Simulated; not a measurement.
For SiGe (model structure, started from the litharge type, P4/nmm, No. 129, 4 atoms in the cell), PBEsol (PAW) gives:

- lattice constant a: 3.613 Å
- lattice parameter c: 5.363 Å
- formation enthalpy: 0.324 eV/atom

Problem. What does PBE-D3(BJ) (PAW) give for the same quantities?

Solution. 
- lattice constant a: 3.686 Å (increases by 2.0 %)
- lattice parameter c: 5.205 Å (drops by 2.9 %)
- formation enthalpy: 0.334 eV/atom (rises by 0.010 eV/atom)

Changes are worked out from the printed values.

Unless a cell is named, each level is at its own relaxed cell (PBEsol 17.50, PBE-D3(BJ) 17.68 Å³/atom).

Caveats: a distance lies near a switch of the dispersion term, which can move the cell (PBE-D3(BJ)). The program's density-functional and Hartree–Fock values are scalar-relativistic unless marked +SOC, with PAW data made under PBE.

A model structure was made by putting elements into a prototype or built by hand; it is no filed structure, need not be a known phase, and can be a saddle point held by its symmetry.
